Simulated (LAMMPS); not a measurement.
Molecular dynamics of Si (diamond structure), 1728 atoms, at 200 K and 0 GPa, heated as the crystal.

Computed with classical MD, pair style tersoff, file SiCGe.tersoff (SiCGe.tersoff-Si(D)-Ge), run in LAMMPS.

| angle (°) | probability per degree, Si-Si-Si |
|---|---|
| 97.50 | 0.0000 |
| 100.5 | 0.0002 |
| 103.5 | 0.0092 |
| 106.5 | 0.0803 |
| 109.5 | 0.1600 |
| 112.5 | 0.0751 |
| 115.5 | 0.0083 |
| 118.5 | 0.0001 |
| 121.5 | 0.0000 |

Main features:
- state found: crystal; no diffusion seen in 30 ps
- most common Si-Si-Si angle: in the 3° bin centred on 109.5° (mean of all 109°)
